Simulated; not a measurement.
```
CELL_PARAMETERS angstrom
      0.00518     1.78579     1.78579
      1.78579     0.00518     1.78579
      1.79097     1.79097     0.00000
ATOMIC_POSITIONS crystal
  C  0.00006 0.00006 0.99994
  C  0.24994 0.24994 0.25006
```

No spin polarisation.

Calculations: PBE (PAW, without spin-orbit coupling). Settings: 16×16×16 k-points, 0.05 eV Fermi–Dirac smearing.

Problem. Predict the valence-band top at Γ, gap character and space group.

Solution. Valence-band top at Γ (three highest levels, from the VBM): 0.00, -0.01, -0.01 eV
Gap character: indirect, Γ → Γ–X (75 % along)
Space group: Imma (No. 74)

The cells carry an imposed strain or load. Whether these cells are dynamically stable was not tested. The cell was made from C in the diamond structure (space group Fd-3m, No. 227) by this change: tensor shear ε_xy = +0.29 %.
